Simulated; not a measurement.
Start of a relaxation of (Rh,Ir) alloy cell IrRh3 (face-centred cubic start), prepared with a machine-learned potential:

```yaml
crystal:
  lattice:
    - [-0.00005, 0.00000, 7.71661]
    - [7.71545, 0.00017, -0.00005]
    - [0.00017, 7.71687, 0.00000]
  atoms:
    - { symbol: Rh, position: [0.00013, 0.50197, 0.99956] }
    - { symbol: Ir, position: [0.99774, 0.75025, 0.24996] }
    - { symbol: Rh, position: [0.24817, 0.75004, 0.99951] }
    - { symbol: Ir, position: [0.99942, 0.99822, 0.00048] }
    - { symbol: Rh, position: [0.99802, 0.24991, 0.24991] }
    - { symbol: Ir, position: [0.00044, 0.50148, 0.50023] }
    - { symbol: Ir, position: [0.00190, 0.74921, 0.75011] }
    - { symbol: Rh, position: [0.24897, 0.24994, 0.99848] }
    - { symbol: Rh, position: [0.24907, 0.50290, 0.25105] }
    - { symbol: Rh, position: [0.24816, 0.74815, 0.50064] }
    - { symbol: Rh, position: [0.49974, 0.50087, 0.00120] }
    - { symbol: Ir, position: [0.50282, 0.75022, 0.24992] }
    - { symbol: Rh, position: [0.75149, 0.75095, 0.00273] }
    - { symbol: Rh, position: [0.99867, 0.99778, 0.49887] }
    - { symbol: Rh, position: [0.00117, 0.25120, 0.75015] }
    - { symbol: Rh, position: [0.24913, 0.99711, 0.24896] }
    - { symbol: Rh, position: [0.24914, 0.25275, 0.50159] }
    - { symbol: Ir, position: [0.24847, 0.49965, 0.74887] }
    - { symbol: Rh, position: [0.50094, 0.99894, 0.00253] }
    - { symbol: Rh, position: [0.50232, 0.24997, 0.25002] }
    - { symbol: Rh, position: [0.49960, 0.50101, 0.49876] }
    - { symbol: Rh, position: [0.49760, 0.74825, 0.75006] }
    - { symbol: Rh, position: [0.75078, 0.24859, 0.00197] }
    - { symbol: Ir, position: [0.75070, 0.50088, 0.25151] }
    - { symbol: Rh, position: [0.75123, 0.74921, 0.49735] }
    - { symbol: Rh, position: [0.24753, 0.99947, 0.75121] }
    - { symbol: Rh, position: [0.50145, 0.99907, 0.49747] }
    - { symbol: Rh, position: [0.49854, 0.25163, 0.75005] }
    - { symbol: Ir, position: [0.75057, 0.99935, 0.24873] }
    - { symbol: Rh, position: [0.75078, 0.25110, 0.49806] }
    - { symbol: Rh, position: [0.75272, 0.50117, 0.74837] }
    - { symbol: Rh, position: [0.75257, 0.99875, 0.75172] }
```

All values below come from PBE (plane waves to 420 eV, PAW). Spin–orbit coupling is left out. Its k-point mesh 5×5×5, Fermi–Dirac width 0.05 eV.

Held fixed: nothing of the cell; free forces relaxed under 0.03 eV/Å.

Q: What does it relax into, and how much energy is released?

A: The energy falls by 0.117 eV, and the end has space group P1.

```yaml
crystal:
  lattice:
    - [0.00006, -0.00029, 7.67845]
    - [7.67869, -0.00030, 0.00006]
    - [-0.00030, 7.67974, -0.00029]
  atoms:
    - { symbol: Rh, position: [0.00003, 0.50097, 0.00003] }
    - { symbol: Ir, position: [0.99914, 0.75001, 0.25003] }
    - { symbol: Rh, position: [0.24930, 0.74985, 0.00037] }
    - { symbol: Ir, position: [0.99971, 0.99940, 0.00015] }
    - { symbol: Rh, position: [0.99926, 0.24997, 0.25003] }
    - { symbol: Ir, position: [0.00005, 0.50058, 0.50009] }
    - { symbol: Ir, position: [0.00059, 0.74989, 0.75012] }
    - { symbol: Rh, position: [0.24936, 0.24994, 0.99939] }
    - { symbol: Rh, position: [0.24967, 0.50072, 0.25047] }
    - { symbol: Rh, position: [0.24941, 0.74926, 0.49952] }
    - { symbol: Rh, position: [0.49979, 0.50032, 0.00028] }
    - { symbol: Ir, position: [0.50107, 0.75004, 0.24999] }
    - { symbol: Rh, position: [0.75082, 0.75014, 0.00076] }
    - { symbol: Rh, position: [0.99961, 0.99902, 0.49966] }
    - { symbol: Rh, position: [0.00036, 0.25036, 0.75011] }
    - { symbol: Rh, position: [0.24967, 0.99915, 0.24947] }
    - { symbol: Rh, position: [0.24951, 0.25085, 0.50046] }
    - { symbol: Ir, position: [0.24946, 0.50018, 0.74967] }
    - { symbol: Rh, position: [0.50046, 0.99974, 0.00073] }
    - { symbol: Rh, position: [0.50087, 0.24998, 0.25000] }
    - { symbol: Rh, position: [0.49986, 0.50036, 0.49974] }
    - { symbol: Rh, position: [0.49929, 0.74957, 0.74997] }
    - { symbol: Rh, position: [0.75050, 0.24970, 0.00117] }
    - { symbol: Ir, position: [0.75001, 0.50074, 0.25042] }
    - { symbol: Rh, position: [0.75086, 0.74981, 0.49928] }
    - { symbol: Rh, position: [0.24932, 0.99962, 0.75036] }
    - { symbol: Rh, position: [0.50039, 0.99976, 0.49929] }
    - { symbol: Rh, position: [0.49954, 0.25047, 0.74998] }
    - { symbol: Ir, position: [0.75012, 0.99918, 0.24956] }
    - { symbol: Rh, position: [0.75053, 0.25032, 0.49889] }
    - { symbol: Rh, position: [0.75080, 0.50024, 0.74949] }
    - { symbol: Rh, position: [0.75063, 0.99988, 0.75050] }
```
